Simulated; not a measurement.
**A computed series for Mg2Sn: response to strain**

Start from Mg2Sn (space group Fm-3m, No. 225; relaxed with 0.1 eV smearing).

Space group Fm-3m (No. 225); a = 6.664 Å, b = 6.664 Å, c = 6.664 Å, α = 90.00°, β = 90.00°, γ = 90.00°

```
atom  site  symmetry       x       y       z
----  ----  --------  ------  ------  ------
Mg      8c      -43m  0.2500  0.2500  0.2500
Sn      4a      m-3m  0.0000  0.0000  0.0000
```
(The calculation used a cell of 3 atoms; values per cell refer to that cell.)

Strains are applied to the cell and any free atomic positions relax.

All numbers come from LDA (PAW, spin-orbit coupling left out).

Candidates:
(a) isotropic strain +1.00 %
(b) isotropic strain −2.00 %
(c) isotropic strain +3.00 %
(d) isotropic strain −0.50 %

Notes on the quantities. energy relative to the base: free energy F.

Question: Order them by energy relative to the base, highest first.

Answer: (c) isotropic strain +3.00 % (+26 meV/atom), (b) isotropic strain −2.00 % (+14 meV/atom), (a) isotropic strain +1.00 % (+3.1 meV/atom), (d) isotropic strain −0.50 % (+0.8 meV/atom)

No phonon test of stability was made.
